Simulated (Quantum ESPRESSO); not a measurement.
Worked example: self-consistent single point of CaClF (P4/nmm, 6 atoms in the cell) in Quantum ESPRESSO.

Method of the run: PBEsol, GBRV 1.5 ultrasoft (PBESOL) pseudopotentials (plane waves; Quantum ESPRESSO 7.5).

The change in words: lattice scaled by 1.03; ecutwfc: 40 Ry → 24 Ry; ecutrho: 200 Ry → 120 Ry. Reference geometry:
```yaml
crystal:
  lattice:
    - [3.89400, 0.00000, 0.00000]
    - [0.00000, 3.89400, 0.00000]
    - [0.00000, 0.00000, 6.81800]
  atoms:
    - { symbol: Ca, position: [0.50000, 0.00000, 0.19620] }
    - { symbol: Ca, position: [0.00000, 0.50000, 0.80380] }
    - { symbol: Cl, position: [0.50000, 0.00000, 0.64320] }
    - { symbol: Cl, position: [0.00000, 0.50000, 0.35680] }
    - { symbol: F, position: [0.00000, 0.00000, 0.00000] }
    - { symbol: F, position: [0.50000, 0.50000, 0.00000] }
```

Reference input (self-consistent single point, DFT, PBEsol, plane waves, GBRV 1.5 ultrasoft (PBESOL) pseudopotentials): ecutwfc = 40 Ry; ecutrho = 200 Ry; occupations = smearing; smearing = marzari-vanderbilt; degauss = 0.0099958 Ry; potentials = {Ca: ca_pbesol_v1.uspp.F.UPF, Cl: cl_pbesol_v1.4.uspp.F.UPF, F: f_pbesol_v1.4.uspp.F.UPF}; K_POINTS = automatic 9 9 5 0 0 0; conv_thr = 1e-09 Ry; mixing_beta = 0.7. This run's input differs from it in these lines:

```diff
@@ -13,4 +13,4 @@
  ntyp = 3
- ecutwfc = 40
- ecutrho = 200
+ ecutwfc = 24
+ ecutrho = 120
  occupations = 'smearing'
@@ -37,5 +37,5 @@
 CELL_PARAMETERS angstrom
-   3.89400000     0.00000000     0.00000000
-   0.00000000     3.89400000     0.00000000
-   0.00000000     0.00000000     6.81800000
+   4.01082000     0.00000000     0.00000000
+   0.00000000     4.01082000     0.00000000
+   0.00000000     0.00000000     7.02254000
```

The program printed (abridged):

```
     Self-consistent Calculation

     iteration #  1     ecut=    24.00 Ry     beta= 0.70

---- Real-time Memory Report at c_bands before calling an iterative solver
           100 MiB given to the printing process from OS
            51 MiB allocation reported by mallinfo(arena+hblkhd)
------------------

     Threshold (ethr) on eigenvalues was too large:
     Diagonalizing with lowered threshold

---- Real-time Memory Report at c_bands before calling an iterative solver
           136 MiB given to the printing process from OS
            64 MiB allocation reported by mallinfo(arena+hblkhd)
------------------

   [... lines left out ...]
           150 MiB given to the printing process from OS
            69 MiB allocation reported by mallinfo(arena+hblkhd)
------------------

     negative rho (up, down):  3.109E-02 0.000E+00

     total energy              =    -313.98057797 Ry
     estimated scf accuracy    <          7.5E-09 Ry

     iteration # 10     ecut=    24.00 Ry     beta= 0.70

---- Real-time Memory Report at c_bands before calling an iterative solver
           151 MiB given to the printing process from OS
            70 MiB allocation reported by mallinfo(arena+hblkhd)
------------------

     negative rho (up, down):  3.109E-02 0.000E+00
     End of self-consistent calculation

     the Fermi energy is     6.7246 ev

!    total energy              =    -313.98057797 Ry
     estimated scf accuracy    <          2.6E-10 Ry
     smearing contrib. (-TS)   =       0.00000000 Ry
     internal energy E=F+TS    =    -313.98057797 Ry

     convergence has been achieved in  10 iterations

     negative rho (up, down):  3.109E-02 0.000E+00

     Forces acting on atoms (cartesian axes, Ry/au):

     atom    1 type  1   force =     0.00000000    0.00000000   -0.01787440
     atom    2 type  1   force =     0.00000000    0.00000000    0.01787440
     atom    3 type  2   force =     0.00000000    0.00000000    0.00419797
     atom    4 type  2   force =     0.00000000    0.00000000   -0.00419797
     atom    5 type  3   force =     0.00000000    0.00000000   -0.00000000
   [... lines left out ...]
     Total force =     0.025966     Total SCF correction =     0.000038
   [... lines left out ...]

     negative rho (up, down):  3.109E-02 0.000E+00
          total   stress  (Ry/bohr**3)                   (kbar)     P=     -258.35
  -0.00176458   0.00000000   0.00000000         -259.58        0.00        0.00
   0.00000000  -0.00176458   0.00000000            0.00     -259.58        0.00
   0.00000000   0.00000000  -0.00173952            0.00        0.00     -255.89

   JOB DONE.
```

The run converged in 10 iterations. Against the reference run the free energy rises by 540 meV/atom, the pressure goes from -2.34 to -25.83 GPa, the largest force goes from 0.161 to 0.460 eV/Å and the gap on the mesh hardly changes (5.525 to 5.516 eV). The changes in energy and pressure aren't the response to the expansion alone: 24 Ry is too low a cutoff for these pseudopotentials, and most of both changes is basis-set error (in the pressure, Pulay stress).

The starting cell comes from a database of published, mostly measured structures (it also holds non-ambient and calculated ones), without a prior relaxation at this level. For this run, on top of that: lattice scaled by 1.03.
